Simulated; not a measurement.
System: Cs2O (R-3m, No. 166). Method: PBE-D4 (plane waves, PAW).

Settings: plane-wave cutoff 500 eV, scalar-relativistic PAW data made under PBE.

Computed at the level's own relaxed cell.

Problem. Predict the volume per atom, equilibrium lattice constant a and c axis length.

Solution. 
* **volume per atom**: 35.26 Å³/atom
* **equilibrium lattice constant a**: 4.201 Å
* **c axis length**: 20.760 Å

Note: the volume lies 7 % above that of the published cell.

Spin–orbit coupling is not included.

Computed values are for the static lattice.

It cost roughly 80 core-seconds of CPU time.
